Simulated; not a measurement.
Input and output of a relaxation of cell and atoms for Hf3N4 (I-43d, 14 atoms in the cell).

Method of the run: LDA (PW92), PAW files made with PBE (plane waves).

```xyz
14
Lattice="-3.2995 3.2995 3.2995 3.2995 -3.2995 3.2995 3.2995 3.2995 -3.2995" Properties=species:S:1:pos:R:3 pbc="T T T"
Hf    -1.6497     2.4746     3.2995
Hf     0.8249     3.2995     1.6497
Hf     1.6497     0.8249     3.2995
Hf     2.4746     3.2995    -1.6497
Hf     3.2995    -1.6497     2.4746
Hf     3.2995     1.6497     0.8249
N      0.4410     3.7405    -0.4410
N      2.0907     1.2087    -1.2087
N      2.8585     2.8585     2.8585
N      1.2087    -1.2087     2.0907
N      3.7405    -0.4410     0.4410
N     -1.2087     2.0907     1.2087
N     -0.4410     0.4410     3.7405
N      1.2087     1.2087     1.2087
```

Reference input (self-consistent single point, DFT, PBE, plane waves, PAW files): basis.ecutwfc = 30.9 Ry; kpoints.mp_grid.grid = 6 6 6; hamiltonian.xc = pbe; hamiltonian.pseudopotentials = {kind: paw} (the program's default PAW files); scf.occupations.method = fixed. This run's input differs from it in these lines:

Input:
```diff
@@ -26,3 +26,3 @@
 hamiltonian:
-  xc: pbe
+  xc: lda
   pseudopotentials:
@@ -33,2 +33,4 @@
     method: fixed
+relax:
+  cell: {}
 output:
```

The program printed (abridged):

```
   [... SCF lines of the steps left out ...]
relax step   1: F+E_penalty+E_count = -95880.72128466 eV  Δ(F+E_penalty+E_count) = +0.000e0 eV  max|allowed force component| = 1.562e-1 eV/Å  Δτ_max = 0.0000 Å  P = +2.010 GPa  Ω = 143.678 Å³  (9 SCF iters, dr2 threshold 1.00e-7 eV, accepted)
relax step   2: F+E_penalty+E_count = -95880.74484593 eV  Δ(F+E_penalty+E_count) = -2.356e-2 eV  max|allowed force component| = 8.841e-2 eV/Å  Δτ_max = 0.0133 Å  P = -0.527 GPa  Ω = 144.489 Å³  energy of the carried Pulay correction = -2.596e-3 eV  [...]
   [... lines left out ...]
relax step   4: F+E_penalty+E_count = -95880.76851933 eV  Δ(F+E_penalty+E_count) = -2.975e-3 eV  max|allowed force component| = 2.162e-3 eV/Å  Δτ_max = 0.0075 Å  P = +0.039 GPa  Ω = 143.522 Å³  energy of the carried Pulay correction = +5.025e-4 eV  [...]
relax step   5: F+E_penalty+E_count = -95880.76851942 eV  Δ(F+E_penalty+E_count) = -9.118e-8 eV  max|allowed force component| = 2.160e-3 eV/Å  Δτ_max = 0.0000 Å  P = +0.031 GPa  Ω = 143.522 Å³  stress off target by 3.09e-2 GPa  SCF on the basis [...]
basis re-selected at this cell: Δ(F+E_penalty+E_count) = -9.118e-8 eV, ΔP = -0.008 GPa vs the last step
the relaxation is at rest under the 24 symmetry operations that the run kept from its start: a minimum is not shown …
Free energy (F): -95880.768519 eV
Internal energy: -95880.768519 eV  (E = F + TS)
E sigma→0 (E₀):  -95880.768519 eV
Fermi energy:    20.325296 eV
--- Forces (eV/Å), atoms counted from 1 ---
  atom   1  Hf     0.00000000     0.00000000     0.00000000
  atom   2  Hf    -0.00000000     0.00000000    -0.00000000
   [... lines left out ...]
  cell:  # Å, volume = 143.5215 Å³
   [... lines left out ...]
    - { symbol: N, position: [0.14137283984575905, 0.5, 0.0] }
    - { symbol: N, position: [0.0, 0.641372839845759, 0.49999999999999994] }
    - { symbol: N, position: [0.5, 0.0, 0.14137283984575905] }
    - { symbol: N, position: [0.641372839845759, 0.49999999999999994, 0.0] }
    - { symbol: N, position: [0.358627160154241, 0.358627160154241, 0.358627160154241] }
```

The run converged. 

Summary of the result:
Free energy E − TS (on the zero of these files): -95880.7685 eV
Top of the valence band (on the code's own zero): 20.33 eV
Gap on the k-point mesh: 1.01 eV
Pressure: 0.03 GPa
Largest force (vector length): 0.004 eV/Å
Final cell: a = 5.713 Å, b = 5.713 Å, c = 5.713 Å, α = 109.47°, β = 109.47°, γ = 109.47°
Final volume per atom: 10.25 Å³
Relaxation steps: 5

The starting cell comes from a database of computed structures (which also holds hypothetical and non-ambient phases and stackings), without a prior relaxation at this level. Its lattice was rescaled by a random factor within 2.5 % of one. Spin-orbit coupling is off. The relaxation keeps the symmetry of its start, so its end need not be a minimum. The program's pressure includes its estimate of the finite-basis (Pulay) stress. Without the estimate this run gives -0.48 GPa.

Cost on one core of a shared machine: roughly 80 s.
